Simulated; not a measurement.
Start from VN in the rock salt structure (space group Fm-3m, No. 225; a = 4.1029 Å; weakly magnetic (sensitive to the mesh)). Axes: x, y, z lie along the cube axes.

Calculations: r2SCAN (plane waves to 500 eV, PAW, scalar-relativistic without spin-orbit coupling).

Strains are applied to the cell and any free atomic positions relax.

One change was made to it. Results:

| quantity | base | after |
|---|---|---|
| pressure (mean of the normal stresses, compression positive) | 0.0 GPa | 0.5 GPa |
| shortest interatomic distance | 3.877 bohr | 3.871 bohr |
| band gap | zero | zero |

**Question.** Which of these changes matches the shifts?
(A) uniaxial strain ε_zz = −0.15 %
(B) isotropic strain −1.28 %
(C) isotropic strain −1.30 %
(D) uniaxial strain ε_yy = +2.55 %

**Answer.** A, uniaxial strain ε_zz = −0.15 %. For comparison, the pressure in the other runs: uniaxial strain ε_yy = +2.55 % gives -2.7 GPa; isotropic strain −1.30 % gives 13.5 GPa; isotropic strain −1.28 % gives 13.3 GPa.

The magnetic state is the one reached from the starting moments; the real material's order can differ, and small cells can't hold many antiferromagnetic ones. Whether these cells are dynamically stable was not tested. Starting moments died away, wholly or in part, for the base; another magnetic solution may exist.

The program is a quantum-chemistry and plane-wave code.
